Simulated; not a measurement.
Starting geometry of a relaxation of a model of amorphous Ti20O41Ag2, as a machine-learned potential (CHGNet) left it. It is a model cell: composition and starting density were chosen by hand, and all elements were melted together.

```yaml
crystal:
  lattice:
    - [9.22084, 0.00000, 0.00000]
    - [0.00000, 9.22084, 0.00000]
    - [0.00000, 0.00000, 9.22084]
  atoms:
    - { symbol: Ti, position: [0.74198, 0.83017, 0.68560] }
    - { symbol: Ti, position: [0.97548, 0.44505, 0.11986] }
    - { symbol: Ti, position: [0.28802, 0.52491, 0.39758] }
    - { symbol: Ti, position: [0.24792, 0.26868, 0.13293] }
    - { symbol: Ti, position: [0.64860, 0.43729, 0.40092] }
    - { symbol: Ti, position: [0.44307, 0.46044, 0.72251] }
    - { symbol: Ti, position: [0.98570, 0.33891, 0.48671] }
    - { symbol: Ti, position: [0.82089, 0.68335, 0.98122] }
    - { symbol: Ti, position: [0.61157, 0.18116, 0.59960] }
    - { symbol: Ti, position: [0.80463, 0.41252, 0.78535] }
    - { symbol: Ti, position: [0.58922, 0.74561, 0.31064] }
    - { symbol: Ti, position: [0.41423, 0.81540, 0.60699] }
    - { symbol: Ti, position: [0.30804, 0.02620, 0.81869] }
    - { symbol: Ti, position: [0.78221, 0.07261, 0.92125] }
    - { symbol: Ti, position: [0.47719, 0.74516, 0.97963] }
    - { symbol: Ti, position: [0.11146, 0.27724, 0.81572] }
    - { symbol: Ti, position: [0.34829, 0.93454, 0.22165] }
    - { symbol: Ti, position: [0.61769, 0.13231, 0.19767] }
    - { symbol: Ti, position: [0.94461, 0.69739, 0.39734] }
    - { symbol: Ti, position: [0.97719, 0.04957, 0.26411] }
    - { symbol: O, position: [0.73877, 0.03837, 0.70547] }
    - { symbol: O, position: [0.40005, 0.14822, 0.21296] }
    - { symbol: O, position: [0.34990, 0.89944, 0.43114] }
    - { symbol: O, position: [0.36750, 0.91953, 0.99082] }
    - { symbol: O, position: [0.49966, 0.35737, 0.53248] }
    - { symbol: O, position: [0.25911, 0.18314, 0.95154] }
    - { symbol: O, position: [0.55613, 0.80594, 0.78748] }
    - { symbol: O, position: [0.42164, 0.57550, 0.89867] }
    - { symbol: O, position: [0.91185, 0.86624, 0.30745] }
    - { symbol: O, position: [0.65331, 0.33215, 0.24109] }
    - { symbol: O, position: [0.18794, 0.36425, 0.47055] }
    - { symbol: O, position: [0.29475, 0.44024, 0.21379] }
    - { symbol: O, position: [0.81764, 0.45642, 0.99743] }
    - { symbol: O, position: [0.74790, 0.62224, 0.35189] }
    - { symbol: O, position: [0.57431, 0.93465, 0.23516] }
    - { symbol: O, position: [0.05585, 0.24943, 0.18365] }
    - { symbol: O, position: [0.14592, 0.65814, 0.39272] }
    - { symbol: O, position: [0.00087, 0.40620, 0.69061] }
    - { symbol: O, position: [0.60738, 0.12246, 0.98938] }
    - { symbol: O, position: [0.61235, 0.80998, 0.51857] }
    - { symbol: O, position: [0.78166, 0.61661, 0.78571] }
    - { symbol: O, position: [0.26147, 0.84227, 0.73999] }
    - { symbol: O, position: [0.44581, 0.06939, 0.67788] }
    - { symbol: O, position: [0.97111, 0.14722, 0.44118] }
    - { symbol: O, position: [0.37471, 0.61644, 0.59726] }
    - { symbol: O, position: [0.82286, 0.08270, 0.13530] }
    - { symbol: O, position: [0.63873, 0.12153, 0.42470] }
    - { symbol: O, position: [0.28570, 0.36382, 0.74349] }
    - { symbol: O, position: [0.83730, 0.87011, 0.89634] }
    - { symbol: O, position: [0.94736, 0.46284, 0.33115] }
    - { symbol: O, position: [0.77471, 0.35855, 0.55691] }
    - { symbol: O, position: [0.61523, 0.34612, 0.78234] }
    - { symbol: O, position: [0.90224, 0.76309, 0.57806] }
    - { symbol: O, position: [0.39776, 0.73871, 0.18224] }
    - { symbol: O, position: [0.12182, 0.42233, 0.98237] }
    - { symbol: O, position: [0.98131, 0.65320, 0.09793] }
    - { symbol: O, position: [0.49406, 0.57172, 0.36288] }
    - { symbol: O, position: [0.13835, 0.10315, 0.72568] }
    - { symbol: O, position: [0.65436, 0.70714, 0.08604] }
    - { symbol: O, position: [0.90153, 0.22667, 0.86944] }
    - { symbol: O, position: [0.15672, 0.98379, 0.20367] }
    - { symbol: Ag, position: [0.16536, 0.64772, 0.87292] }
    - { symbol: Ag, position: [0.26878, 0.13252, 0.49080] }
```

The numbers are results of PBE, scalar-relativistic without spin-orbit coupling (plane waves to 420 eV, PAW), not measurements. Sampling: the zone centre alone; Fermi-Dirac width 0.02 eV; no spin polarisation. The cell may change its volume and shape.

Neighbours within Ti-Ti 3.12 Å, Ti-O 2.52 Å, Ti-Ag 3.16 Å, O-O 1.58 Å, O-Ag 2.53 Å, Ag-Ag 3.19 Å count as bonded. Two cations that share two anions don't count as bonded, nor two that share one unless they lie closer than Ti-Ti 3.04 Å, Ti-Ag 3.07 Å, Ag-Ag 3.10 Å.

**Question.** What does the relaxation do?

**Answer.** The energy falls by 12 meV/atom in 27 steps, and the largest force component goes from 0.45 to 0.011 eV/Å. The run converged. The volume changes by +1.8 %, to 797.8 Å³ (the energy change holds a step of up to some meV/atom where a fresh plane-wave basis is taken at the new cell). Stress components of up to 0.1 GPa stay. Mean coordination at one set of cut-offs (metal atoms count anions alone where O, N, F or Cl are present): Ti 5.40 to 5.40, O 2.80 to 2.76, Ag 3.50 to 2.50.

**Question.** Which 12 atoms move most, and how (Å, apart from the cell's own change and a common shift)?

**Answer.** 
| atom | dx | dy | dz |
|---|---|---|---|
| O61 | 0.27 | 0.54 | 0.33 |
| O29 | 0.42 | 0.12 | -0.04 |
| O51 | 0.11 | 0.38 | -0.06 |
| O55 | -0.20 | 0.24 | -0.20 |
| Ti4 | 0.02 | -0.25 | 0.24 |
| O56 | -0.23 | 0.04 | 0.13 |
| O58 | -0.02 | -0.07 | 0.25 |
| O23 | 0.12 | -0.21 | 0.02 |
| O36 | -0.11 | 0.06 | -0.19 |
| O22 | 0.21 | 0.02 | 0.06 |
| Ag63 | -0.15 | -0.08 | 0.13 |
| Ti19 | 0.03 | 0.03 | -0.21 |
